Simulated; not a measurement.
Starting structure for the (100) surface of MnP-type NiSi in its 1x1 cell (cut with top plane 2 Ni, bottom plane 2 Ni), outermost plane spacing 0.08 Å in the ideal cut (one of several cuts of this face), with 2 Ni a cell over the bulk's ratio.

```
CELL_PARAMETERS angstrom
      3.36339     0.00000     0.00000
      0.00000     5.61828     0.00000
      0.00000     0.00000    26.50000
ATOMIC_POSITIONS crystal
  Ni 0.75000 0.68835 0.30313
  Ni 0.25000 0.31165 0.30629
  Si 0.25000 0.91645 0.33970
  Si 0.75000 0.41645 0.36737
  Ni 0.75000 0.81165 0.40077
  Ni 0.25000 0.18835 0.40394
  Si 0.25000 0.58355 0.43735
  Si 0.75000 0.08355 0.46501
  Ni 0.75000 0.68835 0.49842
  Ni 0.25000 0.31165 0.50158
  Si 0.25000 0.91645 0.53499
  Si 0.75000 0.41645 0.56265
  Ni 0.75000 0.81165 0.59606
  Ni 0.25000 0.18835 0.59923
  Si 0.25000 0.58355 0.63263
  Si 0.75000 0.08355 0.66030
  Ni 0.75000 0.68835 0.69371
  Ni 0.25000 0.31165 0.69687
```

Method: PBE (plane waves to 420 eV, PAW).

Slab: 18 atoms, Ni10Si8, 10.4 Å thick at the start (thin: gaps and levels are the slab's own); k 11x7x1, smearing 0.1 eV, dipole-corrected; all atoms relaxed; symmetry of the start imposed; no spin (magnetic order not tried), no spin-orbit, no U.

### Question
Which atoms move most when this structure relaxes, how far, and what energy is gained?

### Answer
the energy falls by 0.47 eV. Moves over a fifth of the largest (Å, atoms counted from 1):

```csv
atom,Δx,Δy,Δz
Ni2,0.00,0.09,0.15
Ni17,0.00,-0.09,-0.15
Si3,0.00,0.07,-0.11
Si16,0.00,-0.07,0.11
Ni1,0.00,0.04,0.09
Ni18,0.00,-0.04,-0.09
Si4,0.00,-0.01,-0.04
Ni6,0.00,-0.02,0.04
Ni13,0.00,0.02,-0.04
Si15,0.00,0.01,0.04
```

Path of the relaxation:

```csv
step,E − E_final (eV),largest force component (eV/Å)
1,0.473,1.336
2,0.190,0.890
3,0.008,0.150
5,0.000,0.008
```
